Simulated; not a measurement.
```
CELL_PARAMETERS angstrom
      4.82334     0.00312     0.20055
      0.00383     4.82450    -0.16797
      3.63816     0.99628    28.07237
ATOMIC_POSITIONS crystal
  Sn 0.13972 0.78590 0.08328
  Sn 0.69233 0.28418 0.02617
  O  0.44354 0.47848 0.08388
  O  0.00478 0.59460 0.02453
  O  0.38494 0.97451 0.02438
  O  0.83102 0.09132 0.08376
  Sn 0.02305 0.78492 0.19950
  Sn 0.58076 0.28523 0.14184
  O  0.32952 0.47849 0.19970
  O  0.88748 0.59206 0.14141
  O  0.27428 0.97879 0.14155
  O  0.71653 0.09166 0.19972
  Sn 0.90757 0.78463 0.31551
  Sn 0.46507 0.28478 0.25774
  O  0.21391 0.47796 0.31569
  O  0.77181 0.59140 0.25755
  O  0.15876 0.97814 0.25755
  O  0.60086 0.09121 0.31569
  Sn 0.79207 0.78397 0.43140
  Sn 0.34951 0.28437 0.37376
  O  0.09851 0.47765 0.43183
  O  0.65628 0.59093 0.37352
  O  0.04327 0.97775 0.37354
  O  0.48543 0.09095 0.43176
  Sn 0.67657 0.78643 0.54700
  Sn 0.23393 0.28328 0.49003
  O  0.98511 0.47645 0.54874
  O  0.54033 0.59123 0.48948
  O  0.92775 0.97858 0.48934
  O  0.36493 0.09617 0.54890
  Ti 0.56495 0.83805 0.65605
  Ti 0.14130 0.31454 0.60280
  O  0.88402 0.47743 0.65493
  O  0.41861 0.58915 0.60400
  O  0.81116 0.98240 0.60448
  O  0.26364 0.10130 0.65527
  Ti 0.41920 0.81449 0.76072
  Ti 0.02361 0.33240 0.70734
  O  0.77233 0.47134 0.76012
  O  0.31362 0.60020 0.70818
  O  0.69402 0.97760 0.70848
  O  0.14898 0.09266 0.76042
  Ti 0.29842 0.79609 0.86571
  Ti 0.86002 0.26540 0.81234
  O  0.66058 0.46648 0.86494
  O  0.21491 0.60334 0.81265
  O  0.59024 0.98305 0.81282
  O  0.03603 0.08555 0.86505
  Ti 0.22147 0.79969 0.97042
  Ti 0.75078 0.27299 0.91746
  O  0.55408 0.47635 0.96860
  O  0.10877 0.60089 0.91844
  O  0.48494 0.98078 0.91813
  O  0.94612 0.08300 0.96910
```

The first 30 atoms are the substrate (SnO2-rut), the rest the film (TiO2-rut).

Values marked by level come from PBE (plane waves to 420 eV, PAW); HSE06 (plane waves to 420 eV, PAW). Geometries and values that name no level are of the first. No spin–orbit coupling. Its k-point mesh 5×5×1, Fermi–Dirac width 0.05 eV. HSE06 ran on meshes of its own (4×4×6, 3×3×6); its edges and gaps are taken over the mesh and over extra points off it, mostly where PBE has its edges.

**Question.** Describe the bonding at the interfaces and give the band alignment.

**Answer.** A periodic stack without vacuum, rutile TiO2 (0 0 1) on rutile SnO2 (0 0 1) (film strained to the substrate, faces as cut): substrate slab Sn10O20, film Ti8O16, surface cells [[0, 1], [-1, 0]] and [[0, 1], [-1, 0]], film strained by +4.0 and +4.0 %, faces OSn/OSn and OTi/OTi as cut (like faces can put a slab off its formula). The offsets take their band edges from bulk cells, with the strained TiO2 held in the undistorted rutile symmetry (P4_2/mnm), whereas Ti atoms of the film sit off-centre between their oxygens in the stack, so the film's own edges can differ.
* **interface area**: 23.3 Å²
* **period**: 27.91 Å
* **gaps between the outermost planes at the two interfaces**: 1.50 and 1.51 Å
* **Sn–Ti contacts across the interfaces within 1.22 times the sum of covalent radii**: 6, mean 3.27 Å
* **O–Sn contacts across the interfaces within 1.22 times the sum of covalent radii**: 4, mean 2.09 Å
* **O–Ti contacts across the interfaces within 1.22 times the sum of covalent radii**: 4, mean 2.00 Å
* **PBE gap of the stack on the mesh, by band count**: 1.13 eV
* **valence offset, film less substrate (PBE)**: -0.03 eV
* **conduction offset (PBE)**: +1.28 eV
* **valence offset, film less substrate (HSE06 edges on the PBE line-up)**: +0.37 eV
* **conduction offset (HSE06 edges on the PBE line-up)**: +1.40 eV
* **spin-polarised check at this geometry**: falls back to no moment
